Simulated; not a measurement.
Start of a relaxation of hcp Ti (0 0 1) on LaWN3 (0 0 1) (film strained to the substrate, started from cuts of the bulks and a machine-learned relaxation), prepared with a machine-learned potential:

```
CELL_PARAMETERS angstrom
      5.70226     0.00000    -0.02319
      2.85113     4.93830    -0.06194
      1.55455     1.78143    23.48745
ATOMIC_POSITIONS crystal
  La 0.65029 0.60206 0.09201
  La 0.61692 0.51502 0.38861
  W  0.63184 0.56313 0.23672
  W  0.59878 0.46959 0.53529
  N  0.80537 0.60895 0.48208
  N  0.28080 0.68769 0.48179
  N  0.72707 0.16312 0.48180
  N  0.91899 0.28639 0.59482
  N  0.42756 0.28579 0.59474
  N  0.42395 0.77859 0.59497
  La 0.96157 0.87899 0.28856
  La 0.93110 0.79777 0.55596
  W  0.94516 0.83620 0.42818
  W  0.97451 0.92629 0.13938
  N  0.18879 0.05005 0.07505
  N  0.67920 0.13952 0.07238
  N  0.10549 0.62025 0.07802
  N  0.30143 0.70972 0.18075
  N  0.76041 0.78810 0.17866
  N  0.83941 0.24991 0.17911
  La 0.27322 0.15642 0.47374
  La 0.30079 0.24455 0.19320
  W  0.32177 0.28464 0.04224
  W  0.29011 0.19864 0.33253
  N  0.50007 0.34363 0.28104
  N  0.96079 0.42065 0.28032
  N  0.42312 0.88275 0.28075
  N  0.61378 0.98052 0.38178
  N  0.07806 0.05666 0.38152
  N  0.15404 0.51720 0.38158
  Ti 0.74159 0.11709 0.65570
  Ti 0.73951 0.58918 0.65430
  Ti 0.25291 0.10475 0.63493
  Ti 0.26962 0.58718 0.65589
  Ti 0.56431 0.39494 0.75898
  Ti 0.55207 0.90630 0.75357
  Ti 0.06556 0.38680 0.75320
  Ti 0.06351 0.89891 0.75676
  Ti 0.71437 0.02706 0.86262
  Ti 0.69984 0.55888 0.85353
  Ti 0.15939 0.02306 0.88323
  Ti 0.22354 0.51140 0.85597
  Ti 0.53595 0.42292 0.95028
  Ti 0.51134 0.92108 0.95955
  Ti 0.99906 0.46369 0.95132
  Ti 0.00261 0.94184 0.01771
```

Method: PBE (plane waves to 420 eV, PAW). Scalar-relativistic, without spin–orbit coupling; the runs are not spin-polarised. Its k-point mesh 5×5×1, Fermi–Dirac width 0.05 eV.

Held fixed: cell quantities a, b, gamma; free forces relaxed under 0.04 eV/Å.

Q: What does it relax into, and how much energy is released?

A: The energy falls by 1.044 eV, and the end has space group P1.

```
CELL_PARAMETERS angstrom
      5.70229     0.00054     0.01174
      2.85110     4.93778    -0.09554
      1.69938     1.54017    23.67549
ATOMIC_POSITIONS crystal
  La 0.67461 0.57244 0.10047
  La 0.61835 0.51144 0.38480
  W  0.64708 0.54216 0.24099
  W  0.58899 0.47989 0.53264
  N  0.79493 0.62161 0.48498
  N  0.27080 0.68662 0.48457
  N  0.72972 0.16245 0.48474
  N  0.89515 0.30093 0.59285
  N  0.40773 0.31379 0.59260
  N  0.42079 0.78817 0.59261
  La 0.97080 0.86482 0.28976
  La 0.91963 0.80882 0.55754
  W  0.94305 0.83561 0.42802
  W  0.99906 0.89607 0.14472
  N  0.19741 0.04036 0.08018
  N  0.69475 0.09358 0.08110
  N  0.14369 0.59240 0.08083
  N  0.32553 0.68322 0.18513
  N  0.78789 0.75808 0.18556
  N  0.86266 0.22128 0.18510
  La 0.26806 0.15950 0.47346
  La 0.32225 0.21791 0.19876
  W  0.35262 0.25134 0.04740
  W  0.29493 0.18868 0.33482
  N  0.50662 0.33087 0.28543
  N  0.97117 0.40071 0.28548
  N  0.43632 0.86554 0.28546
  N  0.61824 0.97719 0.38477
  N  0.08400 0.04538 0.38471
  N  0.15190 0.51161 0.38471
  Ti 0.71518 0.14475 0.65444
  Ti 0.71772 0.60773 0.65377
  Ti 0.23374 0.12570 0.63039
  Ti 0.25230 0.61020 0.65451
  Ti 0.54573 0.43504 0.75489
  Ti 0.53252 0.94388 0.74715
  Ti 0.05341 0.42405 0.74732
  Ti 0.04324 0.93479 0.75284
  Ti 0.66401 0.07442 0.84913
  Ti 0.68925 0.58361 0.85060
  Ti 0.14869 0.04367 0.86701
  Ti 0.18514 0.55380 0.84892
  Ti 0.52710 0.41712 0.94369
  Ti 0.52172 0.92366 0.94722
  Ti 0.02595 0.42765 0.94690
  Ti 0.02514 0.92536 0.02213
```
